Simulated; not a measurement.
Subject: the surface energy of the Mo(110) slab, the mean of its two faces. Reaction: 9 Mo (bcc) → cell A.

Cell A: a slab of Mo (bcc, Im-3m) cut along (110), 9 atoms, oblique cell of 3.16 × 2.74 Å (7.1 Å²), symmetry Cmmm within 0.02 Å, 17.7 Å thick under 16 Å of vacuum, in-plane vectors held at the crystal's; planes from bottom to top: Mo × 9; all atoms within 0.5 Å of the crystal's sites, in a cell too small to show a reconstruction; spin state with PBE: run without spin, k-point mesh 18×21×1.
```
CELL_PARAMETERS angstrom
      3.16109     0.00000     0.00000
      1.58054     2.23523     0.00000
      0.00000     0.00000    33.88180
ATOMIC_POSITIONS crystal
  Mo 0.00000 0.00000 0.23874
  Mo 0.50000 0.00000 0.30167
  Mo 0.00000 0.00000 0.36804
  Mo 0.50000 0.00000 0.43404
  Mo 0.00000 0.00000 0.50000
  Mo 0.50000 0.00000 0.56596
  Mo 0.00000 0.00000 0.63196
  Mo 0.50000 0.00000 0.69833
  Mo 0.00000 0.00000 0.76126
```

Reference: Mo (bcc, Im-3m), 1 atom in the cell, the relaxed perfect crystal repeated, atoms not moved again; spin state with PBE: run without spin, k-point mesh 18×21×21 on the run's own vectors.

All numbers come from an electronic-structure code, plane waves with PAW, the program's default PAW set, cutoff 420 eV, 500 eV for r2SCAN. The structures are at rest with PBE, within the held lattices; other levels are single points on them. Neutral cells; Fermi-Dirac smearing of at most 0.10 eV in the solids, energies taken to zero width. The lattices are those relaxed with PBE, so at other levels the solids can be strained, which adds to the spread. A dispersion term (D3(BJ), or D4 for r2SCAN) was computed beside these levels and is taken off wherever the name lacks it. Static lattices, no vibrational contributions. No structure search was made; lower ones may exist. No correction for cell size.

Q: What value does PBE give?

A: 2.82 J/m², for 9 Mo (bcc) → cell A.

Q: List the value at the remaining levels and say how far they part.

A: 
```tsv
Level	value (J/m²)	less PBE
PBE+D3(BJ)	3.65	0.83
r2SCAN+D4	3.27	0.45
```

The levels shown span 0.83 J/m², from PBE (2.82) to PBE+D3(BJ) (3.65).
